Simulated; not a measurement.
Start of a relaxation of rock-salt MgO (1 1 1) on 4H silicon carbide (0 0 1) (film strained to the substrate, faces as cut), prepared with a machine-learned potential:

```xyz
25
Lattice="3.0941 0.0000 -0.0001 1.5470 2.6796 -0.0844 1.5466 -1.0292 31.7060" Properties=species:S:1:pos:R:3 pbc="T T T"
Si     3.0812     0.0372     0.7249
Si     3.0875    -0.4137     5.7211
Si     1.5367     0.4043     3.1754
Si     3.0896     1.4172     8.1942
C      3.0833    -0.5125     2.5013
C      3.0894    -0.3857     7.6095
C      1.5401     0.4609     5.0388
C      3.0904     1.4306    10.0879
Si     3.0903    -0.3407    10.7769
Si     3.0866    -0.2255    15.8306
Si     1.5426     0.5922    13.2795
Si     3.0844     1.6728    18.2431
C      3.0896    -0.3191    12.6685
C      3.0849    -0.1318    17.7289
C      1.5395     0.6470    15.1737
C      3.0795     1.9804    20.0938
Mg     4.6232     1.3493    22.4254
Mg     4.6227    -0.2521    24.9080
Mg     3.0758     0.7917    27.2949
Mg     4.6242     1.8144    29.6793
O      1.5309    -0.4975    21.4195
O      3.0762     0.5363    23.6385
O      4.6226     1.5963    26.0212
O      4.6233    -0.0433    28.4771
O      3.0775     0.9465    30.7694
```

Level of theory: PBE (plane waves to 420 eV, PAW). No spin–orbit coupling; the runs are not spin-polarised. Its k-point mesh 9×9×1, Fermi–Dirac width 0.05 eV.

Held fixed: cell quantities a, b, gamma; free forces relaxed under 0.04 eV/Å.

What does it relax into, and how much energy is released?

The energy falls by 0.811 eV, and the end has space group Cm.

```xyz
25
Lattice="3.0941 0.0000 0.0000 1.5470 2.6787 -0.1085 1.5474 -1.3008 32.1528" Properties=species:S:1:pos:R:3 pbc="T T T"
Si     3.0831    -0.7185     0.7893
Si     3.0834    -0.5165     5.8589
Si     1.5363     0.2755     3.2902
Si     3.0834     1.3702     8.3171
C      3.0833    -0.6426     2.7076
C      3.0834    -0.4408     7.7540
C      1.5363     0.3514     5.1943
C      3.0834     1.4461    10.2180
Si     3.0834    -0.3141    10.9190
Si     3.0834    -0.1076    15.9801
Si     1.5363     0.6814    13.4136
Si     3.0832     1.7809    18.4528
C      3.0834    -0.2375    12.8141
C      3.0833    -0.0299    17.8858
C      1.5363     0.7597    15.3150
C      3.0836     1.9309    20.2731
Mg     4.6303     1.1275    22.7578
Mg     4.6302    -0.5511    25.2792
Mg     3.0831     0.4463    27.6773
Mg     4.6302     1.4417    30.0829
O      1.5363    -0.7079    21.6823
O      3.0832     0.2837    23.9422
O      4.6302     1.2821    26.3415
O      4.6302    -0.3995    28.8479
O      3.0831     0.5897    31.1263
```
